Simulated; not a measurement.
The reference is ZrN in the rock salt structure (space group Fm-3m, No. 225; a = 4.5862 Å).

The other end (x = 1) is YN in the rock salt structure (space group Fm-3m, No. 225): 14.67 Å³/atom, gap 0.58 eV.

Computed with r2SCAN, scalar-relativistic without spin-orbit coupling.

For the base:

The volume per atom is 12.06 Å³.

One thing is altered: Y replaces 50.0 % of the Zr, ordered in a cell of 8 atoms (starting symmetry Pmmn) and fully relaxed.

Starting cell:

```xyz
8
Lattice="0.0000 -2.3730 -2.3730 -4.7460 0.0000 0.0000 0.0000 4.7460 -4.7460" Properties=species:S:1:pos:R:3 pbc="T T T"
N      0.0000     0.0000     0.0000
N     -2.3730     2.3730    -4.7460
N      0.0000     2.3730    -2.3730
N     -2.3730     0.0000    -2.3730
Zr    -2.3730    -2.3730    -2.3730
Y     -4.7460     2.3730    -4.7460
Y     -2.3730     2.3730    -2.3730
Zr     0.0000     0.0000    -2.3730
```

Problem. How does this affect the mean first-shell distances?

Solution. The mean first-shell distances is Zr–N 2.320 Å (end compound 2.293 Å), Y–N 2.407 Å (end compound 2.448 Å).

Problem. Estimate the effect on the volume per atom.

Solution. The volume per atom grows by 1.12 Å³, from 12.06 Å³ to 13.18 Å³.

Each cell is one ordered arrangement of few atoms, which overstates ordering effects compared with a random alloy. No phonon test of stability was made. All final runs are without spin polarisation. An odd electron count without spin: ZrN.
